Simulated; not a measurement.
The parent structure is CdSe in the zinc blende structure (space group F-43m, No. 216; a = 6.1964 Å). Axes: x, y, z lie along the cube axes.

(Cell as relaxed with PBE.)

Levels (PAW, earlier PAW set): PBE (420 eV, no SOC); r2SCAN (500 eV, scalar-relativistic without spin-orbit coupling).

Each level relaxes its own structure.

| base | PBE | r2SCAN |
|---|---|---|
| volume per atom | 29.74 Å³ | 28.84 Å³ |
| lattice parameter a | 6.196 Å | 6.133 Å |
| band gap | 0.49 eV | 1.03 eV |

Modification: biaxial strain +0.36 %, plane normal [111], relaxed out of plane (Cartesian); in-plane vectors clamped, the third vector and the atoms free.

```json
[
 {"quantity": "mean in-plane stress (compression positive)", "PBE": "-0.3 GPa", "r2SCAN": "…"},
 {"quantity": "gap character", "PBE": "direct at Γ", "r2SCAN": "…"},
 {"quantity": "shortest interatomic distance", "PBE": "2.685 Å", "r2SCAN": "…"},
 {"quantity": "band gap", "PBE": "0.47 eV", "r2SCAN": "…"}
]
```

### Question
What does r2SCAN give?

### Answer

- mean in-plane stress (compression positive), r2SCAN: -0.3 GPa
- gap character, r2SCAN: direct at Γ
- shortest interatomic distance, r2SCAN: 2.658 Å
- band gap, r2SCAN: 1.01 eV

PBE's shortest interatomic distance lies 0.027 Å above r2SCAN's (1.0 %); PBE's band gap lies 0.54 eV below r2SCAN's; the two agree on the in-plane stress and gap character. Neither level is exact; r2SCAN is the comparison here, not a measurement.

Stability against distortions was not tested. k-point labels follow each cell's own Brillouin zone.
